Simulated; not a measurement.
For GeTe (model structure, started from the alpha GeTe type, R3m, No. 160, 2 atoms in the primitive cell; a and c are those of the hexagonal cell), PBEsol (plane waves, PAW) gives:

```
Item                              Result
------------------------------  --------
equilibrium lattice constant a   4.162 Å
lattice parameter c             10.454 Å
```

### Question
What does r²SCAN (plane waves, PAW) give for the same quantities?

### Answer

- lattice constant a: 4.187 Å (grows by 0.6 %)
- lattice parameter c: 11.053 Å (goes up by 5.7 %)

Changes are worked out from the printed values.

Unless a cell is named, each level is at its own relaxed cell (PBEsol 26.13, r²SCAN 27.97 Å³/atom).

The program's density-functional and Hartree–Fock values are scalar-relativistic unless marked +SOC, with PAW data made under PBE.

The model structure was built from the alpha GeTe prototype, which is GeTe's own phase at room temperature, and then relaxed at each level.
